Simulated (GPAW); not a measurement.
Band structure of a sheet of W2C (3 atoms in the cell).

```
CELL_PARAMETERS angstrom
      3.12568     0.00000     0.00000
     -1.56284     2.70691     0.00000
      0.00000     0.00000    16.54135
ATOMIC_POSITIONS crystal
  C  0.00303 0.99564 0.50009
  W  0.32789 0.67911 0.57778
  W  0.66907 0.32524 0.42213
```

Level of theory: PBE, GPAW PAW datasets PBE (gpaw-data 1.0.1) (plane waves; GPAW).

Settings: mode = pw; ecut = 900 eV; xc = PBE; kpts = 6 6 1; mesh shift (steps) = 0 0 0; occupations.name = fermi-dirac; occupations.width = 0.1 eV; nbands = -11; convergence.density = 1e-05 e/electron; convergence.energy = 1e-05 eV/electron; symmetry.symmorphic = false; symmetry.tolerance = 0.0005; maxiter = 150; bandpath_npoints = 40.

The starting cell was generated: these elements placed on a structure prototype, without a prior relaxation; it need not be a known phase or ordering of this composition. Its atoms were displaced at random. Spin-orbit coupling is off. Spin polarisation is off.

Levels in eV from the Fermi level, bands 13 to 20:
| point | 13 | 14 | 15 | 16 | 17 | 18 | 19 | 20 |
|---|---|---|---|---|---|---|---|---|
| Γ | -2.57 | -1.06 | -0.92 | -0.89 | -0.84 | 0.34 | 0.50 | 1.09 |
| M | -3.68 | -0.45 | -0.43 | 0.86 | 0.93 | 1.34 | 2.08 | 2.30 |
| K | -1.52 | -1.48 | -1.40 | -0.46 | 1.17 | 1.26 | 2.05 | 2.16 |

Bands cross the Fermi level along this path, so the cell is metallic at this level.
